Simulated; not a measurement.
Au on the 1x1 (110) surface of 3C silicon carbide (cut with top plane C + Si), one in a 2x2 cell, energies for each (54.3 Å²). Energies are against an atom of fcc Au, without zero-point or thermal terms; each row is named by its start. No converged result for: 3 more starts.

Host crystal: 3C silicon carbide, with a band gap (PBE, scalar-relativistic without spin-orbit coupling).

Computed with PBE (plane waves to 420 eV, PAW).

Slab: 49 atoms, 7.7 Å thick at the start under the adsorbate (thin: gaps and levels are the slab's own); k 3x3x1, smearing 0.01 eV, dipole-corrected; 24 atoms held, the rest relaxed; each run with such symmetry as its start has; spin-polarised, no spin-orbit, no U, no dispersion correction.

A negative adsorption energy means that the adsorbate is more stable on the surface than in its reference. Starts that drift may end in the same place. Heights count from the host atoms within 0.3 Å of the top one. Moments of ungapped slabs depend on the mesh.

```tsv
starting site	E_ads (eV)	height (Å)	nearest host atom (Å)	bonded to	change of the vacuum step (eV)	lateral drift (Å)	moment (μB)
top Si	0.76	1.56	Si 2.38	Si	-0.33	2.0	0.8
over C at depth 1.5 Å	0.76	1.57	Si 2.38	Si	-0.39	0.6	0.3
hollow beside Si	0.76	1.57	Si 2.38	Si	-0.39	1.5	0.3
bridge C-Si (span 3.9 Å)	0.53	1.47	C 2.19	C + Si	-0.41	0.3	0.8
```
